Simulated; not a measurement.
Step by step: energy of one form of FeBiO3 over another

We look at the energy of one form of FeBiO3 over another. The value is E(A) − E(B), in meV per atom.

A: FeBiO3 (cubic perovskite, Pm-3m), 10 atoms in the cell; this is a structure built by hand that this text hasn't matched to a measured one; metallic (partly filled levels) with PBE; spin state with PBE: moments up on 1 and down on 1 atoms, net moment 0.0 μB a cell.
```xyz
10
Lattice="0.0000 3.9256 3.9256 3.9256 0.0000 3.9256 3.9256 3.9256 0.0000" Properties=species:S:1:pos:R:3 pbc="T T T"
Bi     1.9628     1.9628     1.9628
Fe     0.0000     0.0000     0.0000
O      3.9256     3.9256     1.9628
O      5.8885     3.9256     3.9256
O      3.9256     5.8885     3.9256
Bi     5.8885     5.8885     5.8885
Fe     3.9256     3.9256     3.9256
O      3.9256     3.9256     5.8885
O      1.9628     3.9256     3.9256
O      3.9256     1.9628     3.9256
```
Directions of the spins, in the order of the atoms (0 for none): 0 + 0 0 0 0 - 0 0 0.

B: FeBiO3 (R3c), 10 atoms in the cell; spin state with PBE: moments up on 1 and down on 1 atoms, net moment 0.0 μB a cell.
```yaml
crystal:
  lattice:
    - [-2.81006, 4.86717, 0.00000]
    - [-5.62013, 0.00000, 0.00000]
    - [-2.81006, 1.62239, 4.67704]
  atoms:
    - { symbol: Fe, position: [0.22273, 0.22273, 0.33180] }
    - { symbol: Fe, position: [0.72273, 0.72273, 0.83180] }
    - { symbol: Bi, position: [0.49996, 0.49996, 0.50013] }
    - { symbol: Bi, position: [0.99995, 0.99995, 0.00014] }
    - { symbol: O, position: [0.88697, 0.03178, 0.64576] }
    - { symbol: O, position: [0.03178, 0.43549, 0.64576] }
    - { symbol: O, position: [0.43549, 0.88697, 0.64576] }
    - { symbol: O, position: [0.38697, 0.93549, 0.14576] }
    - { symbol: O, position: [0.53178, 0.38697, 0.14576] }
    - { symbol: O, position: [0.93549, 0.53178, 0.14576] }
```
Directions of the spins, in the order of the atoms (0 for none): + - 0 0 0 0 0 0 0 0.

The program with PAW potentials; structures come from PBE relaxations, nuclei static, no net charge. The program runs with its default PAW set. Other levels take these structures. The lattices are those relaxed with PBE, so at other levels the solids can be strained. The PAW files were made for PBE and serve at the other functionals too. Space groups of crystals are read within 0.01 Å. The runs are scalar-relativistic, without spin-orbit coupling. The d electrons get no Hubbard U. No search over spin orders was made beyond those shown. No phonons were computed, so the higher form may be unstable once its symmetry is let go. The spin orders are those of the cells' starts and are alike: both are G-type antiferromagnetic, each Fe opposite to its six nearest Fe neighbours.

Total energies of the cells in eV, at zero smearing width. They compare only within one column; the weights balance every element.

```csv
cell,atoms,weight,LDA
A: FeBiO3 (cubic perovskite),10,+1,-36338.02734
B: FeBiO3 (R3c),10,−1,-36339.98014
```

LDA: (-36338.02734) − (-36339.98014) = 1.953 eV; dividing by 10 atoms gives 195 meV/atom.
